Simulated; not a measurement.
Some atoms of an NVE trajectory of Ta (bcc), cell Ta54, begun in the crystal structure, held near 10 GPa [in the run: it stayed crystalline; mean temperature 288 K (target 300 K); density 17.10 g/cm³, volume -2 % from the start crystal's]; time step 4.0 fs, velocity Verlet. The numbers are results of PBE (plane waves, PAW), not measurements. On the run's last frame a denser k-mesh moved the forces by 0.063 eV/Å rms, the static pressure by -0.62 GPa and the free energy by 11 meV/atom, which is about how far such values are converged.

```csv
atom,mass (u),x y z (Å),v (Å/fs),F (eV/Å)
Ta11,180.948,0.00714 3.19015 6.41961,0.000848 0.003122 0.001096,-0.1978 -0.4518 0.7517
Ta12,180.948,1.56753 4.83713 8.07107,0.001288 0.001475 0.002043,0.0158 -1.0074 0.8969
Ta38,180.948,8.08487 1.54075 1.59051,-0.000773 -0.000103 -0.000681,0.7307 -0.0882 0.0631
Ta54,180.948,8.01261 8.03635 8.18611,-0.000494 0.003329 0.001042,1.0876 0.3476 -0.6128
```

### Question
Give their positions one step later.

### Answer
x' = x + vΔt + FΔt²/(2m), with 1 eV/(Å·u) = 0.0096485 Å/fs².
| atom | x' y' z' (Å) |
|---|---|
| Ta11 | 0.01044 3.20245 6.42432 |
| Ta12 | 1.57269 4.84260 8.07963 |
| Ta38 | 8.08209 1.54029 1.58781 |
| Ta54 | 8.01110 8.04981 8.19002 |
